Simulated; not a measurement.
The starting structures come from a database of crystals and need not be the phases stable at ambient conditions.

Consider the following.

```yaml
crystal:
  lattice:
    - [4.09361, 0.00000, 0.00000]
    - [0.00000, 4.09361, 0.00000]
    - [0.00000, 0.00000, 4.60064]
  atoms:
    - { symbol: K, position: [0.50000, 0.50000, 0.50000] }
    - { symbol: Cr, position: [0.00000, 0.00000, 0.00000] }
    - { symbol: F, position: [0.00000, 0.00000, 0.50000] }
    - { symbol: F, position: [0.00000, 0.50000, 0.00000] }
    - { symbol: F, position: [0.50000, 0.00000, 0.00000] }
```

Space group of this cell: P4/mmm. The cell is taken as given; by PBEsol+U its mean pressure is -3.1 GPa.

Signs of the converged moments (0: under 0.4 μB), in the order of the atoms: 0 − 0 0 0.

These are PBEsol+U (plane waves, PAW) values and carry that method's errors.

Couplings at constrained moments on a 6×6×6 mesh, U_eff Cr 3.70 eV. Fermi-Dirac width 0.05 eV. 

The moments are then reversed from cell to cell at q = (0.0, 0.0, 0.5) of this cell's reciprocal vectors.

Q: How does the energy change, and is the new order stable?

A: It decreases by 6.1 meV a cell of 5 atoms (meshes of like density). Its own couplings still favour another order.
